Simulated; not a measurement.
Input for Zr-slab alone, frozen as in the stack:

Input:
```yaml
crystal:
  lattice:
    - [3.28228097, 0.0, 0.0]
    - [-1.641140485, 2.842538702, 0.0]
    - [0.0, 0.0, 31.92]
  atoms:
    - { symbol: Zr, position: [0.333333333, 0.666666667, 0.46786098] }
    - { symbol: Zr, position: [0.0, 0.0, 0.54445474] }
    - { symbol: Zr, position: [0.333333333, 0.666666667, 0.625087757] }
    - { symbol: Zr, position: [0.0, 0.0, 0.699330139] }
  symmetry: { detect: true }
basis:
  ecutwfc: 500
  ecutrho_ratio: 4
  xc_grid: 4
kpoints:
  mp_grid: { grid: [15, 15, 1] }
hamiltonian:
  xc: r2scan
  dispersion: none
  pseudopotentials: { kind: paw }
scf:
  n_extra_bands: 15
  occupations: { method: fermi_dirac, width: 0.05 }
  convergence: { dr2_threshold: 0.000000001 }
output:
  eigenvalues: true
efield:
  axis: 3
  dipole_correction: true
```

Computed with r2SCAN (plane waves to 500 eV, PAW). Scalar-relativistic, without spin–orbit coupling. Its k-point mesh 15×15×1, Fermi–Dirac width 0.05 eV. A dipole correction is on.

Q: Write the closing report of this run, without the band table and long remarks, to eight decimals at most.

A: 
```
SCF converged after 17 iterations
an eigenvalue changed by more than its tolerance at an iteration that met the thresholds in force, so the SCF went on 2 times, its first undamped step at …
Free energy (F): -16778.034932 eV
Harris-Foulkes:  -16778.034932 eV  (|F-HF|=6.55e-11)
Internal energy: -16777.985774 eV  (E = F + TS)
E sigma→0 (E₀):  -16778.010353 eV
Entropy (-TS):   -0.049158 eV (-12.289 meV/atom)
Fermi energy:    1.592172 eV
Dipole field:    D = 0.000664 V/Å  (p = 0.001093 e·Å, saw-weighted, corrected)
Work function:   Φ+ = 4.2069 eV   Φ− = 4.2280 eV
Levels:          The Fermi level and band energies are counted from a zero that moves with the ramp; work functions are not
--- Per-component energies (eV) ---
  E_band       = -1023.491588
  E_kinetic    = 1322.417355
  E_local      = -60069.615889  (includes V_loc(G=0)·N_el)
  E_nonlocal   = 321.395545
  E_hartree    = 29257.161465
  E_xc         = -617.524402
  E_vxc        = -837.324667  (∫ρ·V_xc dr)
  E_paw        = -11884.313140  (= ΣΔE_a)
  E_vpaw       = -324.537469  (= ΣTr[D̂ρ^β])
  E_aug_tail   = 0.000040  (compensation charges beyond the density's cutoff)
  E_vtau       = 49.850913  (kinetic-family band-sum trace: ∫τ·v_τ [+ j·A + Jᵃ·Aᵃ] dr)
  E_efield     = 0.000000  (sawtooth field / dipole correction)
  E_vefield    = -0.000597  (∫n·V_field dr)
  E_ewald      = 24893.152219
  E_core_change = -0.658967  (= ΣΔE_core)
  E_smearing   = -0.049158  (= −TS)
  E_closure    = 0.000000  (closes the sum)
  Σ components = -16778.034932   (vs F -16778.034932, Δ=0.00e0)
```

Cost: very roughly 80 core-seconds.
